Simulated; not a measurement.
**PbSe, response to strain**

The parent structure is PbSe in the rock salt structure (space group Fm-3m, No. 225; a = 6.102 Å). Axes: x, y, z lie along the cube axes.

Strains are applied to the cell and any free atomic positions relax.

The values are results of PBEsol, without spin-orbit coupling, not measurements.

Notes on the quantities. energy relative to the base: free energy F; pressure: mean of the normal stresses, compression positive.

```csv
variant,band gap,energy relative to the base,pressure
base,0.17 eV,0 meV/atom,0.00 GPa
tensor shear ε_xy = +0.86 %,0.09 eV,+0.5 meV/atom,0.00 GPa
tensor shear ε_xy = +0.29 %,___,+0.1 meV/atom,0.00 GPa
tensor shear ε_xy = +0.57 %,0.11 eV,+0.2 meV/atom,0.00 GPa
tensor shear ε_xy = +1.43 %,zero,+1.3 meV/atom,0.0 GPa
tensor shear ε_xy = +1.14 %,0.06 eV,+0.8 meV/atom,0.00 GPa
tensor shear ε_xy = +1.71 %,zero,+1.8 meV/atom,0.0 GPa
tensor shear ε_xy = +2.00 %,zero,+2.5 meV/atom,0.0 GPa
```

Q: What belongs in the blanks?

A: 
- tensor shear ε_xy = +0.29 %, band gap: 0.14 eV

The mesh was chosen for an insulator and is coarse for the gapless case. Spin-orbit coupling, missing from the scalar runs, can matter with Pb. No phonon test of stability was made. The final runs are not spin-polarised. Gaps under 0.05 eV, about the width of the smearing, are given as zero. The zero or small gap of PbSe can change with the level of theory.
